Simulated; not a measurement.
Data:

```
CELL_PARAMETERS angstrom
      2.98109     0.00000     0.00000
      0.00000     2.98109     0.00000
      0.00000     0.00000    25.53974
ATOMIC_POSITIONS crystal
  O  0.25000 0.75000 0.29543
  Ni 0.75000 0.25000 0.29368
  O  0.75000 0.25000 0.37763
  Ni 0.25000 0.75000 0.37499
  O  0.25000 0.75000 0.45943
  Ni 0.75000 0.25000 0.45884
  O  0.75000 0.25000 0.54057
  Ni 0.25000 0.75000 0.54116
  O  0.25000 0.75000 0.62237
  Ni 0.75000 0.25000 0.62501
  O  0.75000 0.25000 0.70457
  Ni 0.25000 0.75000 0.70632
```

Spin-polarised, with starting moments of sign O+ Ni+ O+ Ni+ O+ Ni+ O+ Ni+ O+ Ni+ O+ Ni+.

Computed with PBE (PAW; 420 eV plane waves; no spin-orbit coupling). k-mesh 16×16×1 (Γ-centred); smearing 0.05 eV (Fermi–Dirac). The cell is a slab with vacuum along z.

Task: Predict the band gap, largest site moment and layer's space group.

Result: The band gap is zero and the largest site moment comes out as 1.4 μB. The layer's space group (with vacuum) is P4/nmm (No. 129).

Relaxations can't break the symmetry they start with, and stability was not tested. No Hubbard U is applied, and the spin state is the run's own (NiO ferromagnetic); correlation may make the real material an antiferromagnetic insulator.
